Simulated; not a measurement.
Data:

```
SnO2
1.0
    3.51413     0.00000     0.00000
    0.00000     3.51413     0.00000
    0.00000     0.00000     5.23746
Sn O
2 4
Direct
  0.00000   0.00000   0.00000
  0.50000   0.50000   0.50000
  0.00000   0.50000   0.19038
  0.00000   0.50000   0.69038
  0.50000   0.00000   0.30962
  0.50000   0.00000   0.80962
```

No spin polarisation.

Level of theory: PBEsol, no spin-orbit coupling. k-mesh 9×9×6 (Γ-centred); smearing 0.05 eV (Fermi–Dirac).

What is the computed electron mass?

0.18 mₑ along c, 0.16 mₑ across (at Γ).

Estimate the gap character.

Indirect, M → Γ.

What is the computed band gap?

1.24 eV.

What smallest direct gap does the calculation give?

1.42 eV.

Load acts through the strain it causes; cell and atoms are relaxed under it. Masses are band curvatures over ±0.01 Å⁻¹ around the edge. Stability against distortions was not tested. No other phases were tried under pressure. The cell was made from SnO$_{2}$ (space group P4_2/nmc, No. 137; a hypothetical phase, not in the database extracts checked) by this change: pressure 10 GPa. No dispersion term is included in the PBEsol runs.
